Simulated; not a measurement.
```xyz
40
Lattice="-5.8661 0.0000 -5.7947 5.8746 0.0000 -5.8033 0.0043 -8.2354 -5.7990" Properties=species:S:1:pos:R:3 pbc="T T T"
Ca     3.1792    -6.1765   -11.5267
Sr    -2.7190    -6.1765   -11.5695
Sr     2.7583    -2.0761    -5.8440
Sr    -3.1120    -2.0416    -5.8397
Sr    -0.2014    -2.0561    -2.8500
Sr    -0.1971    -2.0616    -8.6490
Sr     0.1978    -6.1765    -8.7329
Sr     0.1946    -6.1765   -14.5346
Zr     0.0222     0.0106    -5.8018
Zr    -0.0081     0.0056     0.0019
Zr     2.9357     0.0092    -2.9183
Zr    -2.9366     0.0114    -2.8753
Zr     2.9399    -4.1269    -8.7173
Zr    -2.9323    -4.1291    -8.6743
Zr     0.0265    -4.1283   -11.6008
Zr    -0.0038    -4.1233    -5.7971
O      1.7397    -4.5187   -10.4221
O     -4.1861    -4.4878   -10.3465
O      4.2028    -3.7946    -7.0542
O     -1.6715    -3.7480    -7.0344
O      1.2471    -3.8266    -7.4785
O     -4.6234    -3.7759    -7.4712
O      4.6153    -4.4571    -9.9504
O     -1.2437    -4.4390    -9.9293
O     -1.2508    -7.8960   -15.7450
O     -1.2437    -7.9141    -9.9293
O      1.2469    -0.3418    -7.4755
O      1.2428    -0.2911    -1.6795
O      4.1988    -0.3697    -7.0387
O     -1.6675    -0.3231    -7.0499
O      1.7397    -7.8344   -10.4221
O     -4.1861    -7.8653   -10.3465
O     -0.1463    -6.1765   -12.0435
O     -0.2083    -6.1765    -6.2385
O      0.1483    -2.0606   -11.1512
O      0.1440    -2.0571    -5.3522
O      3.0324    -2.0596    -9.1382
O     -2.8379    -2.0580    -9.1339
O      2.8303    -6.1765    -8.2548
O     -3.0281    -6.1765    -8.1296
```

Level of theory: PBE (plane waves to 420 eV, PAW). Spin–orbit coupling is left out; PBE gaps are too small against experiment. Its k-point mesh 3×3×3, Fermi–Dirac width 0.01 eV.

### Question
Give the composition and order of this alloy cell, and its volume, bond lengths and gap.

### Answer
A 40-atom cell of (Ca,Sr)ZrO3 started in the GdFeO3-type perovskite structure, site fractions Ca 0.125, Sr 0.875, short-range order -0.14 in the first shell of the mixed sites (0 is random, a negative value favours unlike neighbours), space group Cm at the end.
- volume per atom = 14.02 Å³
- O–Sr bonds = 2.714 Å on average, from 2.500 to 2.945 (56)
- Sr–Zr bonds = 3.577 Å on average, from 3.423 to 3.761 (56)
- O–Zr bonds = 2.115 Å on average, from 2.100 to 2.127 (48)
- Ca–O bonds = 2.656 Å on average, from 2.429 to 2.944 (8)
- PBE gap over the mesh and listed points off it = 3.76 eV
